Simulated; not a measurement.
## How far PBE and PBEsol part for BeSe, biaxial strain +2.77 %, plane normal [111], relaxed out of plane

Start from BeSe in the zinc blende structure (space group F-43m, No. 216; a = 5.178 Å). Axes: x, y, z lie along the cube axes.

(Cell as relaxed with PBE.)

Levels (PAW, earlier PAW set): PBE (420 eV, no spin-orbit coupling); PBEsol (420 eV, scalar-relativistic without spin-orbit coupling).

Each level relaxes its own structure.

```tsv
base	PBE	PBEsol
volume per atom	17.35 Å³	16.86 Å³
lattice parameter a	5.178 Å	5.129 Å
band gap	2.67 eV	2.47 eV
```

One thing is altered: biaxial strain +2.77 %, plane normal [111], relaxed out of plane (Cartesian); in-plane vectors clamped, the third vector and the atoms free.

```csv
quantity,PBE,PBEsol
band gap,2.60 eV,[?]
shift of the gap caused by the change,-0.08 eV,[?]
out-of-plane strain,-1.03 %,[?]
```

Predict the PBEsol column.


- band gap, PBEsol: 2.37 eV
- shift of the gap caused by the change, PBEsol: -0.10 eV
- out-of-plane strain, PBEsol: -1.11 %

PBE's band gap lies 0.23 eV above PBEsol's; PBE's shift of the gap caused by the change lies 0.02 eV above PBEsol's; PBE's out-of-plane strain lies 0.085 % above PBEsol's. Neither level is exact; PBEsol is the comparison here, not a measurement.

No phonon test of stability was made.
